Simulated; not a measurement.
Step 4 of the relaxation of C on the As site + 1 H in zinc-blende GaAs, charge 0: positions (Å) and forces (eV/Å). These are PBE, PAW (plane waves to 420 eV) values and carry that method's errors. 2×2×2 shifted k-points, no spin polarisation. The relaxation began from host sites, with small random moves. Other starts of this defect can end lower.

```
65
Lattice="11.4913 0.0000 0.0000 0.0000 0.0000 -11.4913 0.0000 11.4913 0.0000" Properties=species:S:1:pos:R:3:forces:R:3 pbc="T T T"
Ga     0.0353    -0.0021     0.0202    0.0545   -0.0204   -0.0086
Ga    -0.2442     2.6425    -3.1245   -0.1457   -0.1677   -0.1339
Ga     2.7218     3.1457    -0.1540    0.0873    0.0646    0.0977
Ga     2.8940    -0.0017    -2.8365   -0.0044   -0.0225    0.0537
C      1.6394     4.5203    -1.2274   -0.4522   -0.4882   -0.4222
As     1.4812     1.4019    -4.3466   -0.0851    0.0437    0.0408
As     4.2449     1.5173    -1.4099   -0.0121    0.0079   -0.0137
As     4.2400     4.3405    -4.2322   -0.0158   -0.0234    0.0124
Ga     0.2601     5.5916    -0.1534    0.0694    0.1093    0.1071
Ga    -0.0001     8.5939    -2.8722   -0.0145   -0.0124   -0.0125
Ga     2.8843     8.6120     0.0116    0.0170    0.0041    0.0159
Ga     2.7074     5.5943    -2.6060    0.1257    0.0989    0.0450
As     1.4380    10.0416    -1.4350    0.0007    0.0188    0.0009
As     1.4619     7.1217    -4.2363   -0.0277   -0.0240    0.0183
As     4.2830     7.1557    -1.4280    0.0403    0.0424   -0.0399
As     4.3043    10.0551    -4.3025    0.0106    0.0085    0.0157
Ga    -0.0223    -0.0209    -5.7688    0.0449   -0.0577   -0.0551
Ga     0.0026     2.8738    -8.6478   -0.0208   -0.0006   -0.0105
Ga     2.8958     2.9072    -5.7509   -0.0029    0.0626   -0.0250
Ga     2.8670     0.0357    -8.6524    0.0031    0.0204   -0.0005
As     1.4387     4.3109    -7.1974    0.0018   -0.0023    0.0156
As     1.4653     1.5162   -10.1230   -0.0150    0.0098   -0.0109
As     4.3068     1.4422    -7.1846    0.0089    0.0158    0.0059
As     4.2861     4.3205   -10.0769    0.0422   -0.0452    0.0437
Ga     0.0348     5.7709    -5.7571    0.0536    0.0009   -0.0128
Ga     0.0095     8.6039    -8.6391    0.0285    0.0006    0.0001
Ga     2.8669     8.5906    -5.7139    0.0029    0.0003    0.0160
Ga     2.8847     5.7600    -8.6237    0.0116    0.0199    0.0024
As     1.4523    10.0503    -7.1923   -0.0564   -0.0298   -0.0225
As     1.4432     7.1580   -10.0797   -0.0364    0.0413    0.0383
As     4.3106     7.1865    -7.1725   -0.0036   -0.0025    0.0105
As     4.3097    10.0662   -10.0550   -0.0011    0.0119   -0.0023
Ga     5.7138     0.0341    -0.0069   -0.0064    0.0221   -0.0025
Ga     5.7170     2.8774    -2.8753   -0.0081   -0.0098   -0.0070
Ga     8.6124     2.9054     0.0169   -0.0152    0.0655    0.0088
Ga     8.5983    -0.0194    -2.8979   -0.0632   -0.0564    0.0483
As     7.1677     4.3121    -1.4366    0.0112   -0.0015   -0.0010
As     7.1664     1.4405    -4.3079   -0.0055   -0.0051   -0.0027
As    10.0218     1.4041    -1.3968    0.0407    0.0422   -0.0825
As    10.0117     4.3621    -4.3545    0.0531   -0.0820    0.0509
Ga     5.7402     5.7570     0.0135    0.0047    0.0286    0.0040
Ga     5.7259     8.6009    -2.8639   -0.0057    0.0004    0.0323
Ga     8.6491     8.5901    -0.0082    0.0180    0.0042    0.0075
Ga     8.6104     5.7718    -2.8394   -0.0198   -0.0017    0.0570
As     7.1734    10.0502    -1.4238   -0.0245   -0.0279   -0.0537
As     7.1766     7.1804    -4.3056    0.0103    0.0090    0.0139
As    10.1283     7.1208    -1.4090    0.0233   -0.0221   -0.0297
As    10.0571    10.0411    -4.3085   -0.0036   -0.0030   -0.0053
Ga     5.7391    -0.0039    -5.7486   -0.0068   -0.0066   -0.0135
Ga     5.7288     2.8811    -8.6368   -0.0029    0.0337   -0.0024
Ga     8.5939     2.8489    -5.7714   -0.0575    0.0537   -0.0621
Ga     8.6162    -0.0027    -8.6255   -0.0141   -0.0083   -0.0099
As     7.1724     4.3265    -7.1914   -0.0202   -0.0596   -0.0244
As     7.1802     1.4420   -10.0598    0.0101    0.0170    0.0116
As    10.0587     1.4397    -7.1984   -0.0070   -0.0003   -0.0047
As    10.1280     4.3361   -10.1199    0.0122   -0.0268   -0.0152
Ga     5.7110     5.7391    -5.7139   -0.0002    0.0097    0.0232
Ga     5.7436     8.6199    -8.6208    0.0183    0.0146    0.0162
Ga     8.6141     8.6127    -5.7500   -0.0085   -0.0072   -0.0111
Ga     8.6497     5.7420    -8.6512    0.0220   -0.0004   -0.0026
As     7.1809    10.0549    -7.1841    0.0004    0.0024    0.0011
As     7.1915     7.1864   -10.0544    0.0073   -0.0018   -0.0037
As    10.0601     7.1823    -7.1881    0.0128    0.0101    0.0105
As    10.0604    10.0555   -10.0611    0.0148    0.0068    0.0094
H      0.9774     3.8452    -1.8730    0.3007    0.3161    0.2699
```

The cell's energy here lies 0.050 eV above the relaxed end, reached after 7 steps.
